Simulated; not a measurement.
The parent structure is BiB in the zinc blende structure (space group F-43m, No. 216; a = 5.492 Å; a hypothetical phase, not in the database extracts checked).

The other end (x = 1) is BN in the zinc blende structure (space group F-43m, No. 216): 5.88 Å³/atom, gap 4.99 eV.

Computed with plane-wave PAW DFT at the r2SCAN level (unnamed code 500 eV), no spin-orbit coupling, earlier PAW set.

For the base:

```
Property                             Value
-----------------------------  -----------
Shortest interatomic distance      2.378 Å
Gap character                  direct at Γ
```

Perturbation: N replaces 50.0 % of the Bi, ordered in a cell of 8 atoms (starting symmetry I-42d) and fully relaxed.

Tabulated Pauling electronegativity and covalent radius: Bi 2.02, 1.48 Å; N 3.04, 0.71 Å.

Starting cell:

```xyz
8
Lattice="0.0000 -4.7375 0.0000 0.0000 0.0000 -4.7375 4.7375 2.3688 2.3688" Properties=species:S:1:pos:R:3 pbc="T T T"
Bi     3.5531    -1.1844    -1.1844
N      3.5531     1.1844     1.1844
Bi     1.1844    -1.1844    -3.5531
N      1.1844    -3.5531    -1.1844
B      0.0000     0.0000     0.0000
B      0.0000    -2.3688    -2.3688
B      2.3688    -2.3688     0.0000
B      2.3688     0.0000    -2.3688
```

Question: How does this affect the shortest interatomic distance, mixing energy and gap character?

Answer: The shortest interatomic distance shrinks by 0.669 Å to 1.709 Å; the mixing energy comes out as +0.994 eV/atom; the gap character (in this cell's own zone, which can be folded) goes from direct at Γ to indirect, S₀–Γ (29 % along) → Γ.

These are small ordered cells, not random alloys; other orderings at the same x differ. Spin-orbit coupling, missing from the scalar runs, can matter with Bi. Stability against distortions was not tested. k-point labels follow each cell's own Brillouin zone.
